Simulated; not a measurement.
Consider HfS$_{3}$ (space group P2_1/m, No. 11; a = 5.0536 Å, b = 3.5799 Å, c = 8.9008 Å, α = γ = 90.00°, β = 97.12°; a cell from a computed database, its experimental status unchecked; layered, stacked along the Cartesian z axis).

(Cell as relaxed with PBE-D3(BJ).)

Levels (PAW): PBE-D3(BJ) (420 eV, no spin-orbit coupling); r2SCAN+rVV10 (500 eV, without spin-orbit coupling).

Each level relaxes its own structure.

```json
[
 {"quantity": "volume per atom", "PBE-D3(BJ)": "19.97 Å³", "r2SCAN+rVV10": "(withheld)"},
 {"quantity": "space group", "PBE-D3(BJ)": "P2_1/m (No. 11)", "r2SCAN+rVV10": "(withheld)"},
 {"quantity": "band gap", "PBE-D3(BJ)": "1.03 eV", "r2SCAN+rVV10": "(withheld)"},
 {"quantity": "gap character", "PBE-D3(BJ)": "indirect, Y₂–Γ (60 % along) → B", "r2SCAN+rVV10": "(withheld)"}
]
```

Predict the r2SCAN+rVV10 column.


- volume per atom, r2SCAN+rVV10: 20.44 Å³
- space group, r2SCAN+rVV10: P2_1/m (No. 11)
- band gap, r2SCAN+rVV10: 1.42 eV
- gap character, r2SCAN+rVV10: indirect, Y₂–Γ (60 % along) → B

PBE-D3(BJ)'s volume per atom lies 0.47 Å³ below r2SCAN+rVV10's (2.3 %); PBE-D3(BJ)'s band gap lies 0.397 eV below r2SCAN+rVV10's; the two agree on the space group and gap character. Neither level is exact; r2SCAN+rVV10 is the comparison here, not a measurement.

Spin-orbit coupling, missing from the scalar runs, can matter with Hf. No phonon test of stability was made.
